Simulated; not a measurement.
The reference is HfN in the rock salt structure (space group Fm-3m, No. 225; relaxed with 0.1 eV smearing).

```
CELL_PARAMETERS angstrom
      0.00000     2.27415     2.27415
      2.27415     0.00000     2.27415
      2.27415     2.27415     0.00000
ATOMIC_POSITIONS crystal
  N  0.00000 0.00000 0.00000
  Hf 0.50000 0.50000 0.50000
```

Cartesian axes are those of the cell as printed.

All numbers come from PBE/PAW, without spin-orbit coupling, earlier PAW set.

One thing is altered: the cell is compressed by 4.11 % along y with no lateral relaxation; the atoms relax in the strained cell.

Question: Predict the stress tensor and what it implies for the stiffness.

Answer: Stress of the strained cell less that of the base (GPa, compression positive):
```
    4.9     0.0     0.0
    0.0    30.1     0.0
    0.0     0.0     4.9
```

Then −Δσ_ii/ε with ε = -0.0411 gives secant stiffness values (nonlinear terms included at this strain): C22 ≈ 732 GPa, C12 ≈ 119 GPa and C23 ≈ 119 GPa.

As a check, the harmonic strain energy −½ V₀ Δσ:ε is 45 meV/atom; the computed energy rise is 42 meV/atom.

Stability against distortions was not tested. The final runs are not spin-polarised.
